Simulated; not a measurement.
Consider BeS in the zinc blende structure (space group F-43m, No. 216; a = 4.838 Å).

Levels (PAW): PBEsol (420 eV, spin-orbit coupling left out); r2SCAN (500 eV, scalar-relativistic without spin-orbit coupling); HSE06 (420 eV, scalar-relativistic without spin-orbit coupling).

One geometry, relaxed with PBEsol, under each level:

Notes on the quantities. hole mass: degenerate bands, along [100].

```json
[
 {"level": "PBEsol", "band gap": "2.91 eV", "lowest conduction level above the VBM at special points": "X 2.91 eV; U 4.19 eV; K 4.19 eV; L 5.38 eV", "electron mass": "0.80 mₑ along k, 0.28 mₑ across (at X)", "hole mass": "0.33, 0.55, 0.55 mₑ (at Γ)", "pressure": "0.00 GPa"},
 {"level": "r2SCAN", "band gap": "3.55 eV", "lowest conduction level above the VBM at special points": "X 3.55 eV; U 4.83 eV; K 4.83 eV; L 6.10 eV", "electron mass": "0.78 mₑ along k, 0.28 mₑ across (at X)", "hole mass": "0.34, 0.55, 0.55 mₑ (at Γ)", "pressure": "1.91 GPa"},
 {"level": "HSE06", "band gap": "4.04 eV", "lowest conduction level above the VBM at special points": "X 4.04 eV; U 5.37 eV; K 5.37 eV; Γ 6.87 eV", "electron mass": "–", "hole mass": "–", "pressure": "–"}
]
```

Single points use the geometry relaxed with PBEsol. Their cutoffs differ, which shifts pressures a little. HSE06 was sampled on its mesh, a few special points and the semilocal edge points, so its gap is an upper bound. Its level at L was not read out, so its row says nothing on the order of L and Γ. Masses are band curvatures over ±0.01 Å⁻¹ around the edge. Along k means along the line from Γ to the band edge. No phonon test of stability was made.
